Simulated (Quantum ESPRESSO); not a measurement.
# Quantum ESPRESSO on a (001) slab of CaMg (cut from a parent of space group no. 51; 4 atoms in the cell)

A self-consistent loop that failed, and attempts to fix it. Method: DFT, LDA (PZ), plane waves, GBRV 1.5 ultrasoft (LDA) pseudopotentials.

The input file:

```fortran
&control
  calculation = 'scf'
  prefix = 'run'
  outdir = './tmp'
  pseudo_dir = './'
  tprnfor = .true.
  tstress = .true.
/
&system
  ibrav = 8
  celldm(1) = 7.3872398876
  celldm(2) = 1.455784479475
  celldm(3) = 4.334539730924
  nat = 4
  ntyp = 2
  ecutwfc = 40
  ecutrho = 200
  occupations = 'smearing'
  smearing = 'fd'
  degauss = 0.0073499
/
&electrons
  conv_thr = 1e-10
  mixing_beta = 0.3
  mixing_mode = 'local-TF'
/
ATOMIC_SPECIES
Ca    40.0780  ca_lda_v1.uspp.F.UPF
Mg    24.3050  mg_lda_v1.4.uspp.F.UPF
ATOMIC_POSITIONS crystal
Ca    0.5000000000   -0.7500000000    0.5827470000
Ca    0.5000000000   -0.2500000000    0.4172590000
Mg    0.0000000000   -0.7500000000    0.4131160000
Mg    0.0000000000   -0.2500000000    0.5868840000
K_POINTS automatic
4 3 1  0 0 0
```

Output (repeated stretches shortened):

```
     Self-consistent Calculation

     iteration #  1     ecut=    40.00 Ry     beta= 0.30

     Threshold (ethr) on eigenvalues was too large:
     Diagonalizing with lowered threshold

     negative rho (up, down):  4.050E-06 0.000E+00

     total energy              =    -399.87873243 Ry
     estimated scf accuracy    <       0.24357498 Ry

     iteration #  2     ecut=    40.00 Ry     beta= 0.30

     total energy              =    -399.80137769 Ry
     estimated scf accuracy    <       0.15627614 Ry

     iteration #  3     ecut=    40.00 Ry     beta= 0.30

     total energy              =    -399.83111574 Ry
     estimated scf accuracy    <       0.00857804 Ry

   [... 95 blocks of this kind left out ...]

     iteration # 99     ecut=    40.00 Ry     beta= 0.30

     negative rho (up, down):  6.076E-06 0.000E+00

     total energy              =    -399.83085177 Ry
     estimated scf accuracy    <       0.00000046 Ry

     iteration #100     ecut=    40.00 Ry     beta= 0.30

     negative rho (up, down):  6.076E-06 0.000E+00

     total energy              =    -399.83085177 Ry
     estimated scf accuracy    <       0.00000046 Ry
     End of self-consistent calculation

     convergence NOT achieved after 100 iterations: stopping

   JOB DONE.
```

**Question.** Which changes of the SCF settings fix it?

**Answer.** One answer among several that fit: Convergence came with: mixing_beta: 0.3 → 0.5; mixing_mode: local-TF → plain.

| change | ending | iterations | energy (eV/atom) | net moment (μB/atom) |
|---|---|---|---|---|
| diagonalization: default → rmm-davidson | not converged | 100 | – | – |
| mixing_beta: 0.3 → 0.5; mixing_mode: local-TF → plain | converged | 12 | -1359.9940 | – |
| mixing_beta: 0.3 → 0.9 | not converged | 100 | – | – |
| diagonalization: default → rmm-paro | not converged | 100 | – | – |
| degauss: 0.0073499 Ry → 0.0147 Ry | not converged | 100 | – | – |

The starting cell comes from a database of computed structures (which also holds hypothetical and non-ambient phases and stackings), without a prior relaxation at this level. The slab is cut from that crystal, and its faces are unrelaxed. Its lattice was rescaled by up to half a per cent.
